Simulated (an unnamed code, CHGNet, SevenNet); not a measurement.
## L1₀ (CuAu-type) CoPt: properties by level of theory

Reference values: lattice constant a 2.694 Å (measured, temperature not stated, not corrected to a static lattice, P4/mmm two-atom cell, a_fct/√2; as tabulated in Karoui et al. (2013), arXiv:1204.5845); lattice parameter c 3.707 Å (measured, temperature not stated, not corrected to a static lattice; as tabulated in Karoui et al. (2013), arXiv:1204.5845).

```json
[
 {"level (code)": "CHGNet 0.3.0", "lattice parameter a (Å)": "2.700", "c axis length (Å)": "…"},
 {"level (code)": "SevenNet-0", "lattice parameter a (Å)": "…", "c axis length (Å)": "…"},
 {"level (code)": "LDA (unnamed code)", "lattice parameter a (Å)": "2.638", "c axis length (Å)": "3.618"},
 {"level (code)": "rVV10 (unnamed code)", "lattice parameter a (Å)": "…", "c axis length (Å)": "3.744"}
]
```

Q: What belongs in the gaps?

A: 
- CHGNet 0.3.0, c axis length (Å): 3.673
- SevenNet-0, lattice parameter a (Å): 2.702
- SevenNet-0, c axis length (Å): 3.720
- rVV10 (unnamed code), lattice parameter a (Å): 2.721

Differences from the reference values (errors of the level alone only where the reference is corrected to a static lattice):

| level | lattice constant a (%) | lattice parameter c (%) |
|---|---|---|
| CHGNet 0.3.0 | +0.22 | -0.92 |
| SevenNet-0 | +0.30 | +0.35 |
| LDA | -2.08 | -2.40 |
| rVV10 | +1.00 | +1.00 |

Nearest: lattice constant a, not ranked (reference at room or unstated temperature); lattice parameter c, not ranked (reference at room or unstated temperature). Values with a doubt, or to which a potential was fitted, aren't ranked.

Machine-learned potentials (CHGNet 0.3.0, SevenNet-0) are trained on DFT data: a solid inside that data is no test of them.

Caveats: the unnamed code's density-functional and Hartree–Fock values are scalar-relativistic unless marked +SOC, with PAW data made under PBE.

Spin-polarised runs: LDA (parallel moments), rVV10 (parallel moments).

Differences are worked out from the printed values.

Static lattice: no zero-point or thermal effects.
